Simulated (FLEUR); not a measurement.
**Several settings converged on WSi₂ (I4mm, 3 atoms in the cell)**

```
WSi2
1.0
   -1.60018     1.60018     3.90326
    1.60018    -1.60018     3.90326
    1.60018     1.60018    -3.90326
Si W
2 1
Cartesian
  0.00000   0.00000   5.24133
  0.00000   0.00000   2.61518
  0.00000   0.00000   0.00000
```

Base method: FLEUR with PBE, all-electron FLAPW (FLEUR), scalar-relativistic valence.

Base settings: Kmax = 4.5 1/bohr; GmaxXC = 13.5 1/bohr; xcFunctional = pbe; jspins = 1; l_soc = F; mode = hist; fermiSmearingEnergy = 0.00367493 Htr; mesh (inpgen div1-3) = 5 5 5; inpgen gamma flag = false; Gmax = 13.5 1/bohr.

Core times come from one kind of shared machine, to one figure; runs under 30 s give none.

**The basis cutoff**

Moved along: Gmax, GmaxXC.

The second cell is the first with its lattice scaled by 0.98.

The mesh stays at the base's, so the ladder's end is converged at best in this setting alone.

Only quantities that move along the ladder and can be compared are tabulated.

```tsv
Kmax	free energy less the last step's (meV/atom)	energy of the compressed cell less the first (meV/atom)	core time / last (rough)
2.66 1/bohr	240.40	82.51	0.5
3.02 1/bohr	45.33	71.38	0.6
3.34 1/bohr	14.76	68.08	0.6
3.76 1/bohr	3.90	68.18	0.7
4.27 1/bohr	0.59	67.98	1
4.5 1/bohr	0.21	67.99	1
4.72 1/bohr	0.00	67.95	1
```

Coarsest Kmax that holds the free energy within 0.5 meV/atom of the last step, with all finer ones: 4.5 1/bohr; the step before is off by 0.59 meV/atom.

Coarsest Kmax that holds the energy of the compressed cell less the first within 2 meV/atom of the last step, with all finer ones: 3.34 1/bohr; the step before is off by 3.4 meV/atom.

The energy difference between the two cells stays within 1 meV/atom of the last step's from 3.34 1/bohr on, the total only from 4.27 1/bohr on: much of the error is common to both cells and cancels.

**The density cutoff**

Moved along: GmaxXC.

The mesh stays at the base's, so the ladder's end is converged at best in this setting alone.

Only quantities that move along the ladder and can be compared are tabulated.

| Gmax | free energy less the last step's (meV/atom) | core time / last (rough) |
|---|---|---|
| 9 1/bohr | -1.52 | 1 |
| 10.1 1/bohr | 0.16 | 1 |
| 11 1/bohr | 0.32 | 1 |
| 12.7 1/bohr | -0.08 | 1 |
| 13.5 1/bohr | 0.00 | 1 |
| 14.2 1/bohr | 0.01 | 1.0 |
| 18 1/bohr | 0.00 | 1 |

Coarsest Gmax that holds the free energy within 0.5 meV/atom of the last step, with all finer ones: 10.1 1/bohr; the step before is off by 1.5 meV/atom.

On the base run: the starting cell has typed, rounded lattice constants, without a prior relaxation at this level. Its lattice was rescaled by up to half a per cent. One atom was moved a little off its site on purpose. Spin polarisation is off. Values depend on the basis (sphere radii, cutoffs, local orbitals), which need not be converged.
